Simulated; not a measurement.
Start of a relaxation of wurtzite ZnO (1 1 0) on zinc-blende GaP (0 0 1) (film strained to the substrate, started from cuts of the bulks and a machine-learned relaxation; slabs Ga12P10 and Zn14O14, which can lie off the formulas), prepared with a machine-learned potential:

```xyz
50
Lattice="5.5073 0.0000 -0.0002 0.0000 5.5073 -0.0003 -2.5250 0.2281 28.5780" Properties=species:S:1:pos:R:3 pbc="T T T"
Ga     0.0021     5.5078     4.0291
Ga     2.7536     2.7568     4.0267
Ga     2.7737     5.5186     1.2730
Ga     0.0160     2.7597     1.3348
Ga     0.0002     5.5068     9.5149
Ga     2.7533     2.7539     9.5151
Ga     2.7541     5.5078     6.7478
Ga    -0.0002     2.7530     6.7478
Ga     0.0442     5.5476    14.9732
Ga     2.7782     2.7879    14.9518
Ga     2.7563     5.5100    12.2378
Ga     0.0001     2.7550    12.2391
P      4.1333     1.3776     2.6593
P      1.3907     4.1479     2.6452
P      4.1304     1.3767     8.1315
P      1.3768     4.1303     8.1311
P      1.3781     1.3781     5.3579
P      4.1307     4.1307     5.3581
P      4.1367     1.3825    13.6119
P      1.3806     4.1385    13.6063
P      1.3773     1.3778    10.9026
P      4.1311     4.1313    10.9028
Zn    -1.5584     5.1477    17.6720
Zn     2.4371     2.3779    17.6492
O     -1.3540     1.5279    17.5056
O      2.2559     4.2774    17.4919
Zn     1.3651     5.0451    19.0790
Zn    -0.4627     2.2985    19.0821
O      1.3971     1.5579    19.1426
O     -0.4944     4.3161    19.1399
Zn    -1.3679     5.0676    20.7864
Zn     2.2825     2.3127    20.7817
O     -1.3566     1.5860    20.7695
O      2.2700     4.3393    20.7647
Zn     1.3997     5.0635    22.4183
Zn    -0.4828     2.3088    22.4211
O      1.3868     1.5837    22.4217
O     -0.4697     4.3371    22.4225
Zn    -1.3680     5.0681    24.0544
Zn     2.2831     2.3143    24.0550
O     -1.3555     1.5875    24.0790
O      2.2699     4.3409    24.0772
Zn     1.3659     5.0492    25.7565
Zn    -0.4614     2.3008    25.7622
O      1.3987     1.5626    25.7007
O     -0.4949     4.3213    25.7085
Zn    -1.5495     5.1603    27.1764
Zn     2.4413     2.3907    27.1755
O     -1.3546     1.5393    27.3480
O      2.2652     4.2864    27.3445
```

The numbers are results of PBE (plane waves to 420 eV, PAW), not measurements. No spin–orbit coupling; the runs are not spin-polarised. Its k-point mesh 4×4×1, Fermi–Dirac width 0.05 eV.

Held fixed: cell quantities a, b, gamma; free forces relaxed under 0.04 eV/Å.

**Question.** What does it relax into, and how much energy is released?

**Answer.** The energy falls by 5.039 eV, and the end has space group P1.

```xyz
50
Lattice="5.5015 0.0066 0.2528 0.0066 5.4998 -0.2864 -1.2092 -1.2599 26.9671" Properties=species:S:1:pos:R:3 pbc="T T T"
Ga     0.7238     4.9675     3.3099
Ga     3.5589     2.3318     3.5593
Ga     3.2149     5.3958     0.7536
Ga     1.3833     1.6886     0.8749
Ga     0.5195     5.3361     8.7975
Ga     3.2404     2.5552     9.0662
Ga     3.3757     5.1912     6.1734
Ga     0.6471     2.4037     6.1931
Ga     0.6898     6.1278    14.1661
Ga     2.5110     2.4221    14.4258
Ga     3.1714     5.4137    11.6701
Ga     0.3282     2.7730    11.6913
P      4.9795     0.8426     2.3449
P      2.2213     3.6013     2.0112
P      4.6924     1.1252     7.8278
P      1.9443     3.8738     7.5572
P      2.0787     0.9749     4.9029
P      4.8206     3.7272     4.9862
P      4.4086     1.4313    13.3086
P      1.6635     4.1993    13.0999
P      1.8054     1.2762    10.4989
P      4.5694     4.0183    10.3813
Zn    -0.1963     3.4670    15.9723
Zn     3.5813     0.8474    16.6028
O     -0.1789    -0.0293    16.1218
O      3.4113     2.7872    16.1743
Zn     2.4120     3.5760    17.7766
Zn     0.6181     0.8301    17.8521
O      2.4606     0.0878    17.9678
O      0.5566     2.8348    17.6979
Zn    -0.4048     3.6581    19.2798
Zn     3.2642     0.9247    19.6639
O     -0.3781     0.1776    19.4527
O      3.2299     2.9346    19.4836
Zn     2.2659     3.7469    21.0550
Zn     0.4194     0.9948    21.1189
O      2.2796     0.2671    21.2575
O      0.4021     3.0131    20.9986
Zn    -0.5793     3.8446    22.5087
Zn     3.0885     1.0952    22.8947
O     -0.5490     0.3628    22.7692
O      3.0601     3.1156    22.8024
Zn     2.0662     3.9437    24.3199
Zn     0.2711     1.1877    24.3948
O      2.1244     0.4535    24.5564
O      0.2207     3.1994    24.2892
Zn    -0.9011     4.1098    25.5577
Zn     2.8694     1.2670    26.2111
O     -0.7344     0.5807    26.0667
O      2.8595     3.2780    26.1380
```
